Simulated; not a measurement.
Effect of biaxial strain −2.15 %, plane normal [001], relaxed out of plane on CsSnI3

The reference is CsSnI₃ in the cubic perovskite structure (space group Pm-3m, No. 221; a = 6.2713 Å). Axes: x, y, z lie along the cube axes.

It is then changed as follows: compressive biaxial strain of 2.15 % in the plane normal to [001], as in epitaxy on a mismatched substrate; the out-of-plane cell vector and the atoms relax.

Calculations: PBE/PAW, spin-orbit coupling left out. k-mesh 6×6×6 (Γ-centred); smearing 0.05 eV (Fermi–Dirac).

The space group goes from Pm-3m (No. 221) to P4/mmm (No. 123) and the energy increases by 7.5 meV/atom. The pressure (mean of the normal stresses, compression positive) increases by 0.62 GPa (0.11 GPa → 0.73 GPa) and the band gap decreases by 0.29 eV to 0.16 eV. The gap character comes out as direct at A and the out-of-plane strain amounts to +0.94 %. The ratio −ε⊥/ε∥ is 0.44 and the mean in-plane stress (compression positive) amounts to +1.1 GPa.

Spin-orbit coupling, missing from the scalar runs, can matter with I. Whether these cells are dynamically stable was not tested. Many cubic perovskites are stable only at high temperature; tilts and polar distortions were not tested. The zero or small gap of CsSnI3 under biaxial strain −2.15 %, plane normal [001], relaxed out of plane can change with the level of theory. Labels are those of the standard path for the cell's own space group.
